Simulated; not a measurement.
Consider a 32-atom cell of (Si,Ge,Sn) started in the diamond structure, site fractions Si 0.469, Ge 0.406, Sn 0.125, short-range order +0.01 among the nearest mixed sites (0 is random, a negative value favours unlike neighbours), space group P1 at the end. Its start:

```yaml
crystal:
  lattice:
    - [-5.71017, 5.70684, 5.70207]
    - [5.72561, -5.72885, 5.73953]
    - [5.71153, 5.73022, -5.72408]
  atoms:
    - { symbol: Si, position: [0.00067, 0.27249, 0.74485] }
    - { symbol: Ge, position: [0.00115, 0.50203, 0.50266] }
    - { symbol: Ge, position: [0.00770, 0.75390, 0.24861] }
    - { symbol: Ge, position: [0.25693, 0.98098, 0.73639] }
    - { symbol: Ge, position: [0.01828, 0.99231, 0.01414] }
    - { symbol: Si, position: [0.25028, 0.25490, 0.50543] }
    - { symbol: Ge, position: [0.24900, 0.50183, 0.24721] }
    - { symbol: Si, position: [0.47919, 0.73076, 0.72941] }
    - { symbol: Si, position: [0.24594, 0.74655, 0.99435] }
    - { symbol: Si, position: [0.49643, 0.98858, 0.49246] }
    - { symbol: Ge, position: [0.50928, 0.25037, 0.26987] }
    - { symbol: Si, position: [0.74920, 0.50522, 0.74547] }
    - { symbol: Sn, position: [0.48982, 0.50328, 0.98756] }
    - { symbol: Ge, position: [0.72824, 0.73149, 0.49310] }
    - { symbol: Si, position: [0.75922, 0.00892, 0.28038] }
    - { symbol: Sn, position: [0.76024, 0.27024, 0.00347] }
    - { symbol: Si, position: [0.23031, 0.50513, 0.99610] }
    - { symbol: Si, position: [0.24899, 0.73802, 0.75182] }
    - { symbol: Ge, position: [0.25966, 0.00862, 0.49626] }
    - { symbol: Ge, position: [0.48253, 0.23922, 0.00719] }
    - { symbol: Ge, position: [0.25646, 0.25716, 0.26193] }
    - { symbol: Si, position: [0.49933, 0.49896, 0.72867] }
    - { symbol: Si, position: [0.49091, 0.74945, 0.49964] }
    - { symbol: Sn, position: [0.74062, 0.97908, 0.00302] }
    - { symbol: Ge, position: [0.49728, 0.98953, 0.24852] }
    - { symbol: Ge, position: [0.74156, 0.24988, 0.72324] }
    - { symbol: Si, position: [0.75754, 0.50299, 0.50891] }
    - { symbol: Si, position: [0.00038, 0.73435, 0.99165] }
    - { symbol: Ge, position: [0.76373, 0.76140, 0.26548] }
    - { symbol: Sn, position: [0.00120, 0.01188, 0.74699] }
    - { symbol: Si, position: [0.00714, 0.25705, 0.50251] }
    - { symbol: Si, position: [0.02081, 0.52347, 0.27270] }
```

The mixing enthalpy is taken against the end members in the diamond type, relaxed in the same cell and mesh.

Method: PBE (plane waves to 420 eV, PAW). Scalar-relativistic, without spin–orbit coupling. Its k-point mesh 3×3×3, Fermi–Dirac width 0.01 eV.

| end member | weight | volume per atom (Å³) | PBE gap (eV) |
|---|---|---|---|
| Si | 0.469 | 20.46 | 0.61 |
| Ge | 0.406 | 23.89 | 0.00 |
| Sn | 0.125 | 36.76 | 0.00 |

Task: Predict the alloy's volume, bond lengths, mixing enthalpy and gap.

Result: 
```
Item                                                                                               Value
----------------------------------------------------------  --------------------------------------------
volume per atom                                                                                 23.41 Å³
Ge–Si bonds (within 1.22 times the sum of covalent radii)   2.440 Å on average, from 2.404 to 2.480 (24)
Si–Si bonds (within 1.22 times the sum of covalent radii)   2.397 Å on average, from 2.358 to 2.448 (15)
Ge–Ge bonds (within 1.22 times the sum of covalent radii)   2.496 Å on average, from 2.471 to 2.546 (10)
Ge–Sn bonds (within 1.22 times the sum of covalent radii)    2.624 Å on average, from 2.604 to 2.641 (8)
mixing enthalpy per site of the mixed sublattice                                                  58 meV
departure of the mean lattice parameter from Vegard's line                                        -0.2 %
PBE gap over the mesh and listed points off it                                                   0.21 eV
```
